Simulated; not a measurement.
An H-capped GaSb nanowire along [111], 14 atoms a period besides the caps, stretched and compressed along its axis from its relaxed period of 10.777 Å, atoms relaxed at each length.

Level of theory: PBE (plane waves to 420 eV, PAW). Mesh 1×1×4. No spin polarisation. Periodic along z alone, with about 11 Å of vacuum beside it. An idealised model, cut from the bulk lattice. Symmetry and one short period hold its shape; lower forms weren't sought. Values not marked SOC lack spin–orbit coupling. Buckling under compression is shut out by symmetry and the short period. Energies are free energies at a Fermi–Dirac width of 0.02 eV, from the unstrained cell.

```
strain (%)  energy (meV a period)  axial force (nN)  PBE gap (eV)
----------  ---------------------  ----------------  ------------
-3.0                          +33             -0.34          2.67
-1.5                            …                 …             …
0.0                             0             -0.02          2.62
+1.5                           +9             +0.16          2.59
+3.0                          +35             +0.35          2.52
+6.0                            …                 …             …
```

What belongs in the gaps?


- -1.5, energy (meV a period): +8
- -1.5, axial force (nN): -0.17
- -1.5, PBE gap (eV): 2.65
- +6.0, energy (meV a period): +140
- +6.0, axial force (nN): +0.70
- +6.0, PBE gap (eV): 2.33
